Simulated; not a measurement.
System: MgSe (P6₃mc, No. 186, 4 atoms in the cell; start mp-1018040; a measured phase of this formula has another space group). Method: r²SCAN (PAW).

Settings: plane-wave cutoff 500 eV, 12×12×6 k mesh (along the axes of the cell as run), Fermi–Dirac smearing 0.05 eV, scalar-relativistic PAW data made under PBE.

Cell (relaxed at this level):

```cif
data_Mg2Se2
_chemical_formula_sum 'Mg2 Se2'
_space_group_name_H-M_alt 'P 1'
_space_group_IT_number 1
_cell_length_a 4.22147
_cell_length_b 4.22147
_cell_length_c 6.81672
_cell_angle_alpha 90.000
_cell_angle_beta 90.000
_cell_angle_gamma 120.000
loop_
_space_group_symop_operation_xyz
  'x, y, z'
loop_
_atom_site_label
_atom_site_type_symbol
_atom_site_fract_x
_atom_site_fract_y
_atom_site_fract_z
_atom_site_occupancy
Mg1 Mg 0.66667 0.33333 0.49831 1
Mg2 Mg 0.33333 0.66667 0.99831 1
Se1 Se 0.66667 0.33333 0.87669 1
Se2 Se 0.33333 0.66667 0.37669 1
```

Task: Predict the band gap.

Result: 
band gap: 3.36 eV (on the SCF k mesh)

Note: the relaxation could not lower the start's symmetry, so the cell can be a saddle point above a distorted one.

Spin–orbit coupling is not included.

A start named mp-… is a Materials Project structure, which need not be a measured phase.
